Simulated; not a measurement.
Functionals compared on the (001) surface of rutile IrO2 in its 1x1 cell (cut with top plane Ir + 2 O, bottom plane Ir + 2 O), outermost plane spacing 1.59 Å in the ideal cut, in the program (plane waves, PAW). The structure was relaxed with PBE; the other rows are single points on it, each with its references at the same level. Cutoff 420 eV (500 eV for r2SCAN).

Set-up: 21 atoms, Ir7O14, 9.5 Å thick at the start (thin: gaps and levels are the slab's own); mesh 8x8x1; 0.1 eV smearing; dipole correction on; all atoms relaxed; symmetry of the start imposed; no spin, no spin-orbit, no U. These notes are the PBE run's.

| functional | surface energy (J/m²) | work function of the top face (eV) | rough cost of the single point |
|---|---|---|---|
| PBE | 2.39 | 5.00 | – |
| LDA | 3.02 | 5.42 | around 2.2 core-minutes (rough) |
| PBEsol | 2.71 | 5.08 | very roughly 110 core-seconds |
| RPBE | 2.09 | 4.82 | very roughly 2.2 core-minutes |
| r2SCAN | 2.79 | 5.05 | about 15 core-minutes (a rough figure) |

The program is a quantum-chemistry and plane-wave code.
